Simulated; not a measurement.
**GaN: element substitutions**

The parent structure is GaN in the wurtzite structure (space group P6_3mc, No. 186; a = 3.183 Å, c = 5.184 Å).

Each row replaces one element on all its sites; cell and atoms are relaxed.

All numbers come from r2SCAN, PAW, 500 eV (spin-orbit coupling left out).

| case | density | band gap | c/a ratio |
|---|---|---|---|
| base | 6.11 g/cm³ | 2.35 eV | 1.628 |
| Ga → Ge | 5.34 g/cm³ | zero | … |
| N → C | 5.40 g/cm³ | zero | 1.738 |
| N → P | 4.13 g/cm³ | … | 1.649 |

Q: What belongs in the blanks?

A: 
- Ga → Ge, c/a ratio: 2.181
- N → P, band gap: 1.74 eV

No phonon test of stability was made. As relaxed here, GeN and GaC are hypothetical phases, not in the database extracts checked. For GaP in this form, whether it has been made was not checked. The final runs are not spin-polarised. GeN changed shape or symmetry markedly on relaxing and may have left the parent's structure type. This is not the structure that GaP has at room temperature and ambient pressure.
